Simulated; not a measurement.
**Worked sum: reaction energy**

Subject: the reaction energy. Reaction: SnO2 (rutile) + Pb (fcc) → PbO2 (rutile) + Sn (white tin). Negative: the products are lower in energy.

PbO2 (rutile, P4₂/mnm), 6 atoms in the cell; metallic (partly filled levels) with PBE. Conventional cell: a = 5.029 Å, b = 5.029 Å, c = 3.441 Å, α = 90.00°, β = 90.00°, γ = 90.00°.

SnO2 (rutile, P4₂/mnm), 6 atoms in the cell. Conventional cell: a = 4.793 Å, b = 4.793 Å, c = 3.230 Å, α = 90.00°, β = 90.00°, γ = 90.00°.

Method: PAW, neutral cells at 0 K with nuclei at rest, on structures from PBE+D3(BJ). The program runs with its default PAW set. Other levels take these structures. The lattices are those relaxed with PBE+D3(BJ), so at other levels the solids can be strained. A dispersion term (D3(BJ), or D4 for r2SCAN) was computed beside these levels and is taken off wherever the name lacks it. The runs are scalar-relativistic, without spin-orbit coupling.

Total energies of the cells in eV, at zero smearing width. They compare only within one column; the weights balance every element.

| cell | atoms | weight | r2SCAN |
|---|---|---|---|
| PbO2 (rutile) | 6 | +1 | -26111.39620 |
| Sn (white tin) | 2 | +1 | -12077.02965 |
| SnO2 (rutile) | 6 | −1 | -14352.40157 |
| Pb (fcc) | 1 | −2 | -11920.85511 |

r2SCAN: (-26111.39620) + (-12077.02965) − (-14352.40157) − 2 × (-11920.85511) = 5.686 eV; dividing by 2 gives 2.84 eV.

What follows from the r2SCAN value: Per mole of the reaction as written, 2.843 eV × 96.485 = 274.3 kJ.
